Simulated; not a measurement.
**Y on the Zr site + Y on the Zr site + O vacancy in metastable polar orthorhombic ZrO2**

All values below come from PBE, PAW (plane waves to 420 eV). Cell and caveats: 96-site cell; 2×2×2 shifted k-points; start: the Zr site; Zr 3.58 Å away; O(1) 2.04 Å away; not converged in cell size; relaxed from one start, so a lower configuration may exist; flagged in the runs: a host whose relaxation on this sampling wasn't shown to rest.

Neighbours after relaxation, in Å: of the emptied site (which also borders two Zr, not listed here): Y 2.10, O 2.23; of the Y atom: O 2.20, O 2.21, O 2.25, O 2.26, O 2.27, O 2.37, O 2.87; of the Y atom: O 2.19, O 2.23, O 2.29, O 2.29, O 2.30, O 2.31, O 2.38.

The name describes the start; the neighbours show where the atoms ended.

| charge | moment (μB) | point group | largest move off a lattice site (Å) |
|---|---|---|---|
| 0 | not spin-polarised | C1 | 0.36 |

Point groups are those of the whole cell at tolerances of 0.03 and 0.1 Å ("near" where only the looser one holds); none is given for unsettled states.

Flagged in the runs: a host whose relaxation on this sampling wasn't shown to rest.
